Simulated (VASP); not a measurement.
**AlN: band gap against strain**

AlN (wurtzite, P6_3mc, 10.632 Å³/atom and stress up to 0.25 GPa in the relaxed cell, c along z) under a strain ε along a direction in the basal plane (axis x), the other axes held. PBE in VASP (plane waves, PAW), 600 eV, 12×12×6 Γ-centred mesh, Gaussian smearing 0.05 eV; ions are relaxed, or left where forces stay under 0.02 eV/Å, within the symmetry of each cell. Gaps are the smallest on the run's k-mesh, which can miss an edge that lies off it, without spin-orbit coupling; in all rows the valence edge lies at Γ and the conduction edge at Γ.

Here s stands for strain and Eg for gap.

```csv
strain (%),gap (eV)
-3.00,?
-1.50,4.215
-1.00,4.160
-0.50,4.104
0.00,4.046
```

**Question.** Fit Eg against s with a straight line, and predict the withheld value at s = -3.00.

**Answer.** Means: s -0.75000, Eg 4.1312. About the means, the sum of products is -0.14075 and the sum of squares of s is 1.2500; the slope is their ratio. Least squares gives Eg = 4.0468 - 0.11260·s. Residuals (row less fit): -0.0007, 0.0006, 0.0009, -0.0008; standard error 0.0011 (degrees of freedom: 2). Over these rows the gap moves by -11.26 ± 0.10 eV per unit strain. At the withheld row, Eg = 4.0468 - 0.11260 × (-3.0) = 4.3846 eV. The calculation gives 4.355 eV, 0.0296 eV below the prediction (9.6 % of the range of Eg in the table). The row lies outside the fitted rows, so this is an extrapolation. From the scatter of the fitted rows alone, a prediction at this place has a standard error of 0.0025 eV, so the miss is 11.8 times that.

A polynomial of degree 2 through the 6 other runs of the series gives 4.378 there, so a smooth further term doesn't account for the miss: another band at Γ may take over as a band edge. Rows are the converged runs of the series near zero and its far end; series whose fitted rows scatter by over a few per cent of the range, as at a crossing or softening among them, aren't shown in this form, nor equations of state whose B0' disagrees with the runs' pressures. Most that stay on the fit to the last digits aren't either.
